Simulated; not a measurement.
**A computed series for CaNi2: response to strain**

Base system: CaNi₂ in the cubic Laves (MgCu2 type) structure (space group Fd-3m, No. 227; a = 7.067 Å; non-magnetic; a cell from a computed database, its experimental status unchecked). Axes: x, y, z lie along the cube axes.

Strains are applied to the cell and any free atomic positions relax; under biaxial strain the out-of-plane vector relaxes too.

Calculations: PBEsol/PAW, no SOC.

Notes on the quantities. energy relative to the base: free energy F; pressure: mean of the normal stresses, compression positive.

```csv
change,energy relative to the base,shortest interatomic distance,pressure,space group
base,0 meV/atom,2.498 Å,0.0 GPa,Fd-3m (No. 227)
"biaxial strain −2.45 %, plane normal [001], relaxed out of plane",+9.2 meV/atom,2.437 Å,2.8 GPa,I4_1/amd (No. 141)
"biaxial strain +0.94 %, plane normal [111], relaxed out of plane",+1.5 meV/atom,2.495 Å,-1.2 GPa,R-3m (No. 166)
uniaxial strain ε_xx = −2.04 %,+3.1 meV/atom,2.473 Å,2.3 GPa,I4_1/amd (No. 141)
uniaxial strain ε_xx = +0.16 %,0.0 meV/atom,2.498 Å,-0.2 GPa,I4_1/amd (No. 141)
```

Without a gap, meshes like the base's 12×12×12 leave anisotropic stresses uncertain by several tenths of a GPa, and small strain energies with them. Whether these cells are dynamically stable was not tested. Seeded moments were not kept for the base. All final runs are without spin polarisation. CaNi2 has a high density of states at the Fermi level and may be magnetic at this level.
